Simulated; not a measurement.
Rutile CoF2, treated with RPBE (PAW).

Run with plane-wave cutoff 520 eV, spin-polarised with parallel moments, scalar-relativistic PAW data made under PBE.

Computed at the level's own relaxed cell.

### Question
Predict the volume per atom, lattice constant a and c axis length.

### Answer

- volume per atom = 12.66 Å³/atom
- lattice constant a = 4.818 Å
- c axis length = 3.272 Å

Note: the magnetic order was assumed, not searched for or taken from measurement; the volume lies 8 % above that of the published cell; the bulk modulus comes from volumes at which shape and atoms were relaxed.

Cost on a shared machine: very roughly 30 core-minutes.

The program is a code for electronic structure.
